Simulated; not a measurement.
Start from LiCl in the rock salt structure (space group Fm-3m, No. 225; a = 5.150 Å). Axes: x, y, z lie along the cube axes.

Method: PBE, spin-orbit coupling left out.

For the base:

The valley order is Γ 6.26 eV; L along ⟨111⟩ 6.73 eV and the pressure is 0.00 GPa.

It is then changed as follows: uniaxial strain ε_zz = −2.50 %, all other strain components held at zero; the atoms relax in the strained cell.

Task: What does the calculation give for the valley order, pressure and valence-band top at Γ after the change?

Result: The valley order (the lowest conduction-band minima on the path, energy above the VBM, named in the base's zone) becomes Γ 6.38 eV; L along [1-11] 6.73 eV; X along [001] 7.80 eV; X along [100] 7.85 eV (base: Γ 6.26 eV; L along ⟨111⟩ 6.73 eV); the pressure (mean of the normal stresses, compression positive) goes from zero to 0.90 GPa; the valence-band top at Γ (three highest levels, from the VBM) is 0.00, 0.00, -0.08 eV.

The levels and masses belong to the bands next to the band gap. No phonon test of stability was made.
